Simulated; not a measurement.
## BaTe: response to strain

The parent structure is BaTe in the rock salt structure (space group Fm-3m, No. 225).

```yaml
crystal:
  lattice:
    - [0.00000, 3.53221, 3.53221]
    - [3.53221, 0.00000, 3.53221]
    - [3.53221, 3.53221, 0.00000]
  atoms:
    - { symbol: Ba, position: [0.00000, 0.00000, 0.00000] }
    - { symbol: Te, position: [0.50000, 0.50000, 0.50000] }
```

Cartesian axes are those of the cell as printed.

Strains are applied to the cell and any free atomic positions relax.

Method: PBE, PAW, cutoff 420 eV, no spin-orbit coupling.

| change | band gap | gap character | smallest direct gap |
|---|---|---|---|
| base | 1.66 eV | – | 2.01 eV |
| uniaxial strain ε_zz = −2.00 % | 1.58 eV | indirect, Γ → M | 1.93 eV |
| uniaxial strain ε_zz = −1.50 % | (withheld) | indirect, Γ → M | (withheld) |
| uniaxial strain ε_zz = −1.00 % | 1.62 eV | indirect, Γ → M | 1.97 eV |
| uniaxial strain ε_zz = −0.50 % | 1.64 eV | indirect, Γ → M | 1.99 eV |
| uniaxial strain ε_zz = +0.50 % | 1.66 eV | indirect, Γ → X | 2.01 eV |
| uniaxial strain ε_zz = +1.00 % | 1.67 eV | indirect, Γ → X | 2.01 eV |
| uniaxial strain ε_zz = +1.50 % | 1.67 eV | indirect, Γ → X | 2.01 eV |
| uniaxial strain ε_zz = +2.50 % | 1.68 eV | indirect | 2.02 eV |
| uniaxial strain ε_zz = +3.00 % | 1.69 eV | indirect | 2.02 eV |

Question: Complete the table.

Answer: 
- uniaxial strain ε_zz = −1.50 %, band gap: 1.60 eV
- uniaxial strain ε_zz = −1.50 %, smallest direct gap: 1.95 eV

Spin-orbit coupling, missing from the scalar runs, can matter with Te. Whether these cells are dynamically stable was not tested. k-point labels follow each cell's own Brillouin zone.
